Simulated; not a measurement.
The program is run on NaIr3 (Pm-3m, 4 atoms in the cell), and the run fails. The aim is a self-consistent single point with DFT, PBE, plane waves, default PAW files.

Cell that was meant: a = 4.1220 Å, b = 4.1220 Å, c = 4.1220 Å, α = 90.00°, β = 90.00°, γ = 90.00°.

Part of the input:

```yaml
# NaIr3
crystal:
  lattice:
    - [2.18127400, 0.00000000, 0.00000000]
    - [0.00000000, 2.18127400, 0.00000000]
    - [0.00000000, 0.00000000, 2.18127400]
  atoms:
    - { symbol: Ir, position: [0.00000000, 0.50000000, 0.50000000] }
    - { symbol: Ir, position: [0.50000000, 0.50000000, 0.00000000] }
```

The program printed (abridged):

```
SCF iter   1: F=—  HF=-38985.712716 eV  |F-HF|=—  |Δ(HF+E_count)|=         —  Δρ=7.15e0  dr2=4.57e3  ethr=1.77e-3  ⟨swp⟩=85.6  Hψ=73982  notcnv=6  defer=94
all-band conjugate gradients solve this SCF's bands
preconditioner: auto → none
SCF iter   2: F=—  HF=-36716.140533 eV  |F-HF|=—  |Δ(HF+E_count)|=    2.27e3  S|Δr|=    0.00e0  Δρ=1.66e0  dr2=8.93e1  ethr=1.77e-3  ⟨swp⟩=14.3  Hψ=21979  notcnv=0  defer=78
   [... lines left out ...]
SCF iter   7: F=—  HF=-36685.735647 eV  |F-HF|=—  |Δ(HF+E_count)|=   3.75e-5  S|Δr|=    0.00e0  Δρ=3.48e-4  dr2=3.28e-6  ethr=4.05e-7  ⟨swp⟩=2.2  Hψ=3437  notcnv=0  defer=63
SCF iter   8: F=—  HF=-36685.735637 eV  |F-HF|=—  |Δ(HF+E_count)|=   9.80e-6  S|Δr|=    0.00e0  Δρ=2.04e-5  dr2=1.41e-8  ethr=1.67e-10  ⟨swp⟩=15.5  Hψ=14124  notcnv=0
SCF iter   9: F=-36685.735637 eV  HF=-36685.735637 eV  |F-HF|=1.46e-11  |Δ(HF+E_count)|=   4.02e-9  S|Δr|=    0.00e0  Δρ=1.36e-6  dr2=5.67e-11  ethr=2.35e-11  ⟨swp⟩=2.6  Hψ=6999  notcnv=0
Error: refused after 9 iterations: one_centre_occupation = 5.42e0 (threshold 2.00e0); read on the Na atom at site 3 (counted from 0), in its partial waves of l = 1. The loop had accepted its state. The figure is how many electrons the atom's PAW partial-wave expansion lays in one spin orbital inside its sphere. Of a state that the partial waves describe, at an atom whose sphere does not reach far into another's, it is at most what a level can hold: about one, and more with the corrected tetrahedra; the threshold leaves room over one. Most likely the run has filled a ghost state, a level that the dataset's projectors bind and the atom lacks (a dataset that is sound under one [...]
```

Problem. Diagnose the run.

Solution. The fault is this: lattice multiplied by the bohr radius once too often. 1 bohr is 0.529 Å, so a mix-up scales every length by 1.89 or 0.529 and the volume by 6.75 or 0.148. To fix it, give the lengths in the unit that the key or card expects. The run ended without a result after 9 iterations.

An input that runs soundly differs in these lines (not the only fix; some lines may just follow from the change or write a value another way):
```diff
-    - [2.18127400, 0.00000000, 0.00000000]
-    - [0.00000000, 2.18127400, 0.00000000]
-    - [0.00000000, 0.00000000, 2.18127400]
+    - [4.12201100, 0.00000000, 0.00000000]
+    - [0.00000000, 4.12201100, 0.00000000]
+    - [0.00000000, 0.00000000, 4.12201100]
```

With that input, the run converged in 7 iterations: free energy E − TS (on the zero of these files) -37289.4088 eV; Fermi level (on the code's own zero) 15.20 eV; pressure -21.41 GPa (DFT, PBE, plane waves, default PAW files).

On the sound input: the starting cell was generated: these elements placed on a structure prototype, without a prior relaxation; it need not be a known phase or ordering of this composition. Its lattice was rescaled by a random factor within 2.5 % of one. Spin polarisation is off. With a pressure of about -21 GPa the cell is away from its equilibrium volume at this level. The program's pressure includes its estimate of the finite-basis (Pulay) stress.
